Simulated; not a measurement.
Start of a relaxation of (ZnTe)6/(CdSe)6 zinc blende (001) superlattice on GaSb (CdSe held in this type, which need not be the stable form):

```yaml
crystal:
  lattice:
    - [4.39963, 0.00000, 0.00000]
    - [0.00000, 4.39963, 0.00000]
    - [0.00000, 0.00000, 36.95235]
  atoms:
    - { symbol: Zn, position: [0.00000, 0.00000, 0.00000] }
    - { symbol: Te, position: [0.50000, 0.00000, 0.04149] }
    - { symbol: Zn, position: [0.50000, 0.50000, 0.08299] }
    - { symbol: Te, position: [0.00000, 0.50000, 0.12448] }
    - { symbol: Zn, position: [0.00000, 0.00000, 0.16598] }
    - { symbol: Te, position: [0.50000, 0.00000, 0.20747] }
    - { symbol: Zn, position: [0.50000, 0.50000, 0.24897] }
    - { symbol: Te, position: [0.00000, 0.50000, 0.29046] }
    - { symbol: Zn, position: [0.00000, 0.00000, 0.33196] }
    - { symbol: Te, position: [0.50000, 0.00000, 0.37345] }
    - { symbol: Zn, position: [0.50000, 0.50000, 0.41495] }
    - { symbol: Te, position: [0.00000, 0.50000, 0.45644] }
    - { symbol: Cd, position: [0.00000, 0.00000, 0.49811] }
    - { symbol: Se, position: [0.50000, 0.00000, 0.53995] }
    - { symbol: Cd, position: [0.50000, 0.50000, 0.58179] }
    - { symbol: Se, position: [0.00000, 0.50000, 0.62362] }
    - { symbol: Cd, position: [0.00000, 0.00000, 0.66546] }
    - { symbol: Se, position: [0.50000, 0.00000, 0.70730] }
    - { symbol: Cd, position: [0.50000, 0.50000, 0.74914] }
    - { symbol: Se, position: [0.00000, 0.50000, 0.79098] }
    - { symbol: Cd, position: [0.00000, 0.00000, 0.83282] }
    - { symbol: Se, position: [0.50000, 0.00000, 0.87466] }
    - { symbol: Cd, position: [0.50000, 0.50000, 0.91649] }
    - { symbol: Se, position: [0.00000, 0.50000, 0.95833] }
```

Method: PBE (plane waves to 420 eV, PAW). No spin–orbit coupling. Its k-point mesh 6×6×1, Fermi–Dirac width 0.01 eV.

Held fixed: cell quantities a, b, angles; free forces relaxed under 0.02 eV/Å.

Q: What does it relax into, and how much energy is released?

A: The energy falls by 0.226 eV, and the end has space group Pmm2, which the start had and the run cannot lower.

```yaml
crystal:
  lattice:
    - [4.39963, 0.00000, 0.00000]
    - [0.00000, 4.39963, 0.00000]
    - [0.00000, 0.00000, 36.87029]
  atoms:
    - { symbol: Zn, position: [0.00000, 0.00000, 0.99672] }
    - { symbol: Te, position: [0.50000, 0.00000, 0.03799] }
    - { symbol: Zn, position: [0.50000, 0.50000, 0.07941] }
    - { symbol: Te, position: [0.00000, 0.50000, 0.12099] }
    - { symbol: Zn, position: [0.00000, 0.00000, 0.16256] }
    - { symbol: Te, position: [0.50000, 0.00000, 0.20411] }
    - { symbol: Zn, position: [0.50000, 0.50000, 0.24570] }
    - { symbol: Te, position: [0.00000, 0.50000, 0.28723] }
    - { symbol: Zn, position: [0.00000, 0.00000, 0.32882] }
    - { symbol: Te, position: [0.50000, 0.00000, 0.37035] }
    - { symbol: Zn, position: [0.50000, 0.50000, 0.41201] }
    - { symbol: Te, position: [0.00000, 0.50000, 0.45317] }
    - { symbol: Cd, position: [0.00000, 0.00000, 0.50156] }
    - { symbol: Se, position: [0.50000, 0.00000, 0.54347] }
    - { symbol: Cd, position: [0.50000, 0.50000, 0.58538] }
    - { symbol: Se, position: [0.00000, 0.50000, 0.62708] }
    - { symbol: Cd, position: [0.00000, 0.00000, 0.66889] }
    - { symbol: Se, position: [0.50000, 0.00000, 0.71061] }
    - { symbol: Cd, position: [0.50000, 0.50000, 0.75241] }
    - { symbol: Se, position: [0.00000, 0.50000, 0.79415] }
    - { symbol: Cd, position: [0.00000, 0.00000, 0.83593] }
    - { symbol: Se, position: [0.50000, 0.00000, 0.87771] }
    - { symbol: Cd, position: [0.50000, 0.50000, 0.91945] }
    - { symbol: Se, position: [0.00000, 0.50000, 0.96157] }
```
